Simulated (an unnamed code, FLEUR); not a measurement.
A FLEUR input for a self-consistent single point of Ca3Tl (Fm-3m, 4 atoms in the cell) (DFT, PBEsol, all-electron FLAPW (FLEUR), scalar-relativistic valence):

Input of the input generator:

```
Ca3Tl FLAPW
&input film=f /
0.0000000000 4.0258250000 4.0258250000
4.0258250000 0.0000000000 4.0258250000
4.0258250000 4.0258250000 0.0000000000
1.8897261246
1.0 1.0 1.0

4
20 0.5000000000 0.5000000000 0.5000000000
20 0.2500000000 0.2500000000 0.2500000000
20 0.7500000000 0.7500000000 0.7500000000
81 0.0000000000 0.0000000000 0.0000000000

&comp jspins=1 /
&exco xctyp='PBEs' /
&kpt div1=7 div2=7 div3=7 /
&end /
```

```xml
<?xml version="1.0" encoding="UTF-8" standalone="no"?>
<fleurInput fleurInputVersion="0.39">
   <comment>
      Ca3Tl FLAPW                                                                                         
   </comment>
   <calculationSetup>
      <cutoffs Kmax="3.8" Gmax="15.2" GmaxXC="15.2" numbands="0"/>
      <scfLoop itmax="100" minDistance="0.00001" maxIterBroyd="25" imix="Anderson" alpha="0.05" precondParam="0.0" spinf="2.0"/>
      <coreElectrons ctail="T" frcor="F" kcrel="0" coretail_lmax="0"/>
      <xcFunctional name="PBEs" relativisticCorrections="F"/>
      <magnetism jspins="1"/>
      <soc l_soc="F" theta="0.0" phi="0.0" spav="F"/>
      <expertModes spex="0" secvar="F"/>
      <geometryOptimization l_f="T" forcealpha="1.0" forcemix="BFGS" epsdisp="0.00001" epsforce="0.00001"/>
      <ldaU l_linMix="F" mixParam="0.05" spinf="1.0"/>
   </calculationSetup>
   <cell>
      <bzIntegration valenceElectrons="43.0" mode="gauss" fermiSmearingEnergy="0.00499791">
         <kPointListSelection listName="default-1"/>
         <!-- k-points included here -->
         <xi:include xmlns:xi="http://www.w3.org/2001/XInclude" href="kpts.xml"> </xi:include>
      </bzIntegration>
      <!-- symmetry operations included here -->
      <xi:include xmlns:xi="http://www.w3.org/2001/XInclude" href="sym.xml"> </xi:include>
      <bulkLattice scale="1.0">
         <bravaisMatrix>
            <row-1>    0.0000000000000000     7.6077066755677949     7.6077066755677949</row-1>
            <row-2>    7.6077066755677949     0.0000000000000000     7.6077066755677949</row-2>
            <row-3>    7.6077066755677949     7.6077066755677949     0.0000000000000000</row-3>
         </bravaisMatrix>
      </bulkLattice>
   </cell>
   <atomSpecies>
      <species name="Calcium (Ca)" element="Ca" atomicNumber="20">
         <mtSphere radius="2.68" gridPoints="925" logIncrement="0.013"/>
         <atomicCutoffs lmax="10" lnonsphr="8"/>
         <electronConfig flipSpins="F">
            <coreConfig>(1s1/2) (2s1/2) (2p1/2) (2p3/2)</coreConfig>
            <valenceConfig>(3s1/2) (3p1/2) (3p3/2) (4s1/2)</valenceConfig>
         </electronConfig>
         <energyParameters s="4" p="4" d="3" f="4"/>
         <lo type="SCLO" l="0" n="3" eDeriv="0"/>
         <lo type="SCLO" l="1" n="3" eDeriv="0"/>
      </species>
      <species name="Thallium (Tl)" element="Tl" atomicNumber="81">
         <mtSphere radius="2.68" gridPoints="925" logIncrement="0.015"/>
         <atomicCutoffs lmax="10" lnonsphr="8"/>
         <electronConfig flipSpins="F">
            <coreConfig>(1s1/2) (2s1/2) (2p1/2) (2p3/2) (3s1/2) (3p1/2) (3p3/2) (4s1/2) (3d3/2) (3d5/2) (4p1/2) (4p3/2) (5s1/2) (4d3/2) (4d5/2) (4f5/2) (4f7/2) (5p1/2) (5p3/2)</coreConfig>
            <valenceConfig>(6s1/2) (5d3/2) (5d5/2) (6p1/2) (6p3/2)</valenceConfig>
            <stateOccupation state="(6p1/2)" spinUp="0.1666666666667" spinDown="0.1666666666667"/>
            <stateOccupation state="(6p3/2)" spinUp="0.3333333333333" spinDown="0.3333333333333"/>
         </electronConfig>
         <energyParameters s="6" p="6" d="6" f="5"/>
         <lo type="SCLO" l="2" n="5" eDeriv="0"/>
      </species>
   </atomSpecies>
   <atomGroups>
      <atomGroup species="Calcium (Ca)">
         <relPos label="                   1">1.000/2.000 1.000/2.000 1.000/2.000</relPos>
         <force calculate="T" relaxXYZ="TTT"/>
      </atomGroup>
      <atomGroup species="Calcium (Ca)">
         <relPos label="                   2">1.000/4.000 1.000/4.000 1.000/4.000</relPos>
         <relPos label="                   3">-1.000/4.000 -1.000/4.000 -1.000/4.000</relPos>
         <force calculate="T" relaxXYZ="TTT"/>
      </atomGroup>
      <atomGroup species="Thallium (Tl)">
         <relPos label="                   4">.0000000000 .0000000000 .0000000000</relPos>
         <force calculate="T" relaxXYZ="TTT"/>
      </atomGroup>
   </atomGroups>
   <output dos="F" band="F" slice="F">
      <checks vchk="F" cdinf="F"/>
      <bandDOS minEnergy="-.5*Htr" maxEnergy="0.5*Htr" sigma="0.015" storeEVData="T"/>
      <vacuumDOS vacdos="F" integ="F" star="F" nstars="0" locx1="0.0" locy1="0.0" locx2="0.0" locy2="0.0" nstm="0" tworkf="0.0"/>
      <unfoldingBand unfoldBand="F" supercellX="1" supercellY="1" supercellZ="1"/>
      <plotting iplot="0" polar="F">
         <plot TwoD="T" vec1="  1.0  0.0  0.0" vec2="  0.0  1.0  0.0" vec3="  0.0  0.0  1.0" zero="  0.0  0.0  0.0" file="plot"/>
      </plotting>
      <chargeDensitySlicing numkpt="0" minEigenval="0.0" maxEigenval="0.0" nnne="0" pallst="F"/>
      <specialOutput eonly="F"/>
      <magneticCircularDichroism mcd="F" energyLo="-10.0" energyUp="0.0"/>
   </output>
  <!-- We include the file relax.xml here to enable relaxations (see documentation) -->
  <xi:include xmlns:xi="http://www.w3.org/2001/XInclude" href="relax.xml"> <xi:fallback/> </xi:include>
</fleurInput>
```

Translate this input to the unnamed code.

One input that does it (others would too):

Unnamed-code input:
```yaml
crystal:
  lattice:
    - [0.000000, 4.025825, 4.025825]
    - [4.025825, 0.000000, 4.025825]
    - [4.025825, 4.025825, 0.000000]
  atoms:
    - { symbol: Ca, position_ang: [4.025825, 4.025825, 4.025825] }
    - { symbol: Ca, position_ang: [2.012913, 2.012913, 2.012913] }
    - { symbol: Ca, position_ang: [6.038737, 6.038737, 6.038737] }
    - { symbol: Tl, position_ang: [0.000000, 0.000000, 0.000000] }
kpoints:
  mp_grid:
    grid: [7, 7, 7]
hamiltonian:
  xc: pbesol
  pseudopotentials:
    paw: { folder: ./paw }
    kind: paw
scf:
  occupations:
    method: gaussian
    width: 0.136
output:
  forces: true
  eigenvalues: true
  stress: true
```

Basis, cutoffs, solver keys and any potentials are the target program's own. This input uses DFT, PBEsol, plane waves, PAW files made with PBE.

The starting cell comes from a database of computed structures (which also holds hypothetical and non-ambient phases and stackings), without a prior relaxation at this level.
